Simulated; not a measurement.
A structure of (Al,Ga)N alloy cell AlGaN2 (wurtzite start) off equilibrium:

```
CELL_PARAMETERS angstrom
      6.34742     0.00000     0.00000
      0.00000     5.49356     0.00000
      0.00000     0.00000     5.11720
ATOMIC_POSITIONS crystal
  Ga 0.99698 0.33140 0.99791
  Al 0.50311 0.33517 0.99970
  Ga 0.25302 0.83140 0.99791
  Al 0.74689 0.83517 0.99970
  Ga 0.25302 0.16860 0.49791
  Al 0.74689 0.16483 0.49970
  Al 0.50311 0.66483 0.49970
  Ga 0.99698 0.66860 0.49791
  N  0.99311 0.32758 0.38166
  N  0.50742 0.33898 0.37274
  N  0.25689 0.82758 0.38166
  N  0.74258 0.83898 0.37274
  N  0.25689 0.17242 0.88166
  N  0.74258 0.16102 0.87274
  N  0.50742 0.66102 0.87274
  N  0.99311 0.67242 0.88166
```

These are PBE (plane waves to 420 eV, PAW) values and carry that method's errors. Scalar-relativistic, without spin–orbit coupling. Its k-point mesh 3×4×4, Fermi–Dirac width 0.01 eV.

Problem. What forces act on the atoms (eV/Å, in the order given), and what is the pressure?

Solution. 
| atom | Fx | Fy | Fz |
|---|---|---|---|
| Ga1 | -0.027 | 0.022 | -0.012 |
| Al2 | 0.040 | -0.019 | -0.091 |
| Ga3 | 0.027 | 0.022 | -0.012 |
| Al4 | -0.040 | -0.019 | -0.091 |
| Ga5 | 0.027 | -0.022 | -0.012 |
| Al6 | -0.040 | 0.019 | -0.091 |
| Al7 | 0.040 | 0.019 | -0.091 |
| Ga8 | -0.027 | -0.022 | -0.012 |
| N9 | 0.001 | 0.002 | 0.098 |
| N10 | 0.018 | 0.000 | 0.005 |
| N11 | -0.001 | 0.002 | 0.098 |
| N12 | -0.018 | 0.000 | 0.005 |
| N13 | -0.001 | -0.002 | 0.098 |
| N14 | -0.018 | 0.000 | 0.005 |
| N15 | 0.018 | 0.000 | 0.005 |
| N16 | 0.001 | -0.002 | 0.098 |

Pressure: 0.65 GPa.
